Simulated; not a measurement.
Take Ru2Si (space group Pnma, No. 62; a = 5.266 Å, b = 4.006 Å, c = 7.396 Å; a cell from a computed database, its experimental status unchecked) as the base.

The values are results of r2SCAN (plane waves to 500 eV, PAW, without spin-orbit coupling), earlier PAW set, not measurements.

Base values:

| Item | Value |
|---|---|
| Density | 9.80 g/cm³ |
| Magnetic state | not spin-polarised |
| Largest site moment | 0.00 μB |
| Shortest interatomic distance | 2.440 Å |

One thing is altered: Co takes the place of Ru on all its sites; the structure is relaxed again.

Q: What does the calculation give for the density, magnetic state, largest site moment and shortest interatomic distance after the change?

A: The density decreases by 2.056 g/cm³ (9.80 g/cm³ → 7.75 g/cm³); the magnetic state changes from not spin-polarised to ferromagnetic; the largest site moment goes from zero to 1.07 μB; the shortest interatomic distance drops by 0.168 Å, from 2.440 Å to 2.272 Å.

Other magnetic orders, which the real material may have, were not ruled out. Whether these cells are dynamically stable was not tested. Spin-polarised in the final run: Co2Si; the other runs are not.

The program is a quantum-chemistry and plane-wave code.
